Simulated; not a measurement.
**How far PBE and PBEsol part for Ag2O, pressure −1 GPa**

Base system: Ag$_{2}$O (space group Pn-3m, No. 224; a = 4.812 Å).

(Cell as relaxed with PBE.)

Levels (PAW): PBE (420 eV, no spin-orbit coupling); PBEsol (420 eV, no spin-orbit coupling).

Each level relaxes its own structure.

| base | PBE | PBEsol |
|---|---|---|
| volume per atom | 18.58 Å³ | 17.38 Å³ |
| lattice parameter a | 4.812 Å | 4.707 Å |
| band gap | zero | zero |

Modification: hydrostatic tension (pressure −1 GPa).

```
quantity                           PBE  PBEsol
-----------------------------  -------  ------
shortest interatomic distance  2.094 Å     [?]
band gap                          zero     [?]
```

### Question
What does PBEsol give?

### Answer

- shortest interatomic distance, PBEsol: 2.046 Å
- band gap, PBEsol: zero

PBE's shortest interatomic distance lies 0.048 Å above PBEsol's (2.4 %); the two agree on the band gap. Neither level is exact; PBEsol is the comparison here, not a measurement.

The mesh was chosen for an insulator and is coarse for the gapless case. Load acts through the strain it causes; cell and atoms are relaxed under it. No phonon test of stability was made. No Hubbard U is applied, and correlation can decide whether such a compound is a metal. All final runs are without spin polarisation. The zero or small gap of Ag2O can change with the level of theory.
